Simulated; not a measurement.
hcp Mg (1 0 0) on diamond (0 0 1) (film strained to the substrate, started from cuts of the bulks and a machine-learned relaxation)

A periodic stack without vacuum, hcp Mg (1 0 0) on diamond (0 0 1) (film strained to the substrate, started from cuts of the bulks and a machine-learned relaxation): substrate slab C128, film Mg24, surface cells [[-4, 0], [-2, -2]] and [[3, 0], [0, 1]], film strained by -2.5 and +5.3 %, outermost planes C/C and Mg/Mg as cut, which need not be the usual terminations.

The start was prepared with a machine-learned potential, and the result is one local minimum, with the in-plane cell held and forces under 0.04 eV/Å; the Mg film has rebuilt into four nearly flat layers of six atoms, so it is no longer an hcp (1 0 0) film, and the barriers belong to this rebuilt film.

All values below come from PBE (plane waves to 420 eV, PAW). Scalar-relativistic, without spin–orbit coupling; the runs are not spin-polarised; PBE gaps are too small against experiment. Its k-point mesh 3×5×1, Fermi–Dirac width 0.05 eV.

```
Quantity                                                                                   Value
-------------------------------------------------------------------------------  ---------------
interface area                                                                           51.0 Å²
period                                                                                   24.39 Å
gaps between the outermost planes at the two interfaces                          1.52 and 1.52 Å
C–Mg contacts across the interfaces within 1.22 times the sum of covalent radii  32, mean 2.30 Å
hole barrier (PBE)                                                                       0.29 eV
electron barrier (PBE)                                                                   3.83 eV
```

```
CELL_PARAMETERS angstrom
     10.10187     0.00003     0.00121
      0.00000     5.04968    -0.11285
      1.68650    -2.47603    24.44853
ATOMIC_POSITIONS crystal
  C  0.73845 0.45201 0.05074
  C  0.48838 0.46938 0.05118
  C  0.73846 0.98621 0.05073
  C  0.23845 0.48623 0.05074
  C  0.48836 0.96938 0.05119
  C  0.98835 0.46939 0.05118
  C  0.23845 0.95203 0.05073
  C  0.98837 0.96935 0.05117
  C  0.61796 0.36987 0.01681
  C  0.37035 0.52791 0.01679
  C  0.61790 0.02791 0.01681
  C  0.11789 0.52790 0.01682
  C  0.37030 0.87001 0.01677
  C  0.87028 0.37004 0.01678
  C  0.11797 0.87003 0.01679
  C  0.87035 0.02773 0.01677
  C  0.85272 0.26378 0.12542
  C  0.59921 0.26378 0.12542
  C  0.84869 0.76316 0.12437
  C  0.34869 0.26316 0.12438
  C  0.60358 0.76315 0.12438
  C  0.10357 0.26315 0.12437
  C  0.35272 0.76379 0.12543
  C  0.09921 0.76379 0.12542
  C  0.73173 0.24328 0.09105
  C  0.47540 0.24169 0.08846
  C  0.73271 0.73964 0.08503
  C  0.23272 0.23965 0.08503
  C  0.48886 0.74170 0.08846
  C  0.98885 0.24169 0.08845
  C  0.23172 0.74330 0.09105
  C  0.97541 0.74171 0.08846
  C  0.71380 0.55660 0.19818
  C  0.46382 0.55721 0.19809
  C  0.71380 0.05791 0.19816
  C  0.21379 0.55792 0.19817
  C  0.46380 0.05722 0.19809
  C  0.96380 0.55721 0.19809
  C  0.21379 0.05661 0.19818
  C  0.96382 0.05721 0.19809
  C  0.59508 0.53555 0.16153
  C  0.34477 0.53522 0.16153
  C  0.59507 0.03522 0.16153
  C  0.09507 0.53522 0.16152
  C  0.34476 0.03556 0.16153
  C  0.84476 0.53555 0.16153
  C  0.09508 0.03556 0.16153
  C  0.84477 0.03522 0.16153
  C  0.82653 0.35094 0.27139
  C  0.57658 0.35094 0.27139
  C  0.82666 0.85099 0.27130
  C  0.32666 0.35100 0.27130
  C  0.57648 0.85099 0.27130
  C  0.07648 0.35100 0.27130
  C  0.32652 0.85095 0.27139
  C  0.07658 0.85095 0.27139
  C  0.70766 0.32910 0.23484
  C  0.45800 0.32911 0.23471
  C  0.70769 0.82917 0.23468
  C  0.20769 0.32918 0.23468
  C  0.45737 0.82911 0.23471
  C  0.95737 0.32911 0.23471
  C  0.20766 0.82911 0.23484
  C  0.95800 0.82911 0.23471
  C  0.68934 0.64472 0.34444
  C  0.43963 0.64472 0.34458
  C  0.68931 0.14465 0.34460
  C  0.18931 0.64465 0.34460
  C  0.43900 0.14472 0.34458
  C  0.93900 0.64472 0.34458
  C  0.18934 0.14472 0.34444
  C  0.93963 0.14472 0.34458
  C  0.57047 0.62288 0.30790
  C  0.32052 0.62283 0.30799
  C  0.57034 0.12283 0.30799
  C  0.07034 0.62283 0.30799
  C  0.32042 0.12288 0.30790
  C  0.82042 0.62288 0.30790
  C  0.07047 0.12288 0.30790
  C  0.82052 0.12283 0.30799
  C  0.80192 0.43827 0.41776
  C  0.55224 0.43827 0.41776
  C  0.80193 0.93861 0.41776
  C  0.30193 0.43861 0.41776
  C  0.55222 0.93861 0.41776
  C  0.05222 0.43861 0.41776
  C  0.30192 0.93828 0.41776
  C  0.05224 0.93827 0.41776
  C  0.68321 0.41722 0.38111
  C  0.43320 0.41661 0.38119
  C  0.68320 0.91591 0.38112
  C  0.18320 0.41591 0.38112
  C  0.43318 0.91662 0.38119
  C  0.93318 0.41661 0.38119
  C  0.18320 0.91722 0.38111
  C  0.93320 0.91662 0.38119
  C  0.66528 0.73055 0.48823
  C  0.40813 0.73213 0.49083
  C  0.66429 0.23418 0.49426
  C  0.16428 0.73418 0.49426
  C  0.42158 0.23214 0.49083
  C  0.92158 0.73214 0.49083
  C  0.16529 0.23055 0.48824
  C  0.90813 0.23213 0.49083
  C  0.54428 0.71004 0.45386
  C  0.29342 0.71067 0.45491
  C  0.54831 0.21066 0.45491
  C  0.04831 0.71067 0.45491
  C  0.29779 0.21004 0.45387
  C  0.79779 0.71004 0.45387
  C  0.04428 0.21004 0.45387
  C  0.79342 0.21067 0.45491
  C  0.77903 0.60386 0.56250
  C  0.52670 0.60373 0.56251
  C  0.77910 0.94593 0.56249
  C  0.27910 0.44596 0.56249
  C  0.52665 0.94601 0.56249
  C  0.02665 0.44597 0.56250
  C  0.27903 0.10389 0.56249
  C  0.02671 0.10382 0.56250
  C  0.65854 0.52180 0.52855
  C  0.40863 0.50445 0.52811
  C  0.65855 0.98760 0.52855
  C  0.15855 0.48760 0.52856
  C  0.40861 0.00445 0.52811
  C  0.90862 0.50445 0.52811
  C  0.15854 0.02181 0.52855
  C  0.90864 0.00445 0.52810
  Mg 0.47257 0.31370 0.62481
  Mg 0.81182 0.31395 0.62483
  Mg 0.14102 0.31932 0.63278
  Mg 0.31177 0.81443 0.62482
  Mg 0.64105 0.81939 0.63275
  Mg 0.97263 0.81420 0.62481
  Mg 0.29123 0.51733 0.73695
  Mg 0.62379 0.51408 0.73655
  Mg 0.95566 0.51704 0.73697
  Mg 0.12382 0.01398 0.73665
  Mg 0.45559 0.01695 0.73707
  Mg 0.79124 0.01721 0.73697
  Mg 0.10500 0.45639 0.84229
  Mg 0.44058 0.45666 0.84225
  Mg 0.77227 0.45964 0.84255
  Mg 0.94059 0.95662 0.84231
  Mg 0.27228 0.95954 0.84274
  Mg 0.60493 0.95641 0.84239
  Mg 0.92346 0.65887 0.95436
  Mg 0.25544 0.65429 0.94655
  Mg 0.58449 0.65941 0.95459
  Mg 0.75543 0.15471 0.94651
  Mg 0.08426 0.16050 0.95457
  Mg 0.42364 0.16016 0.95439
```
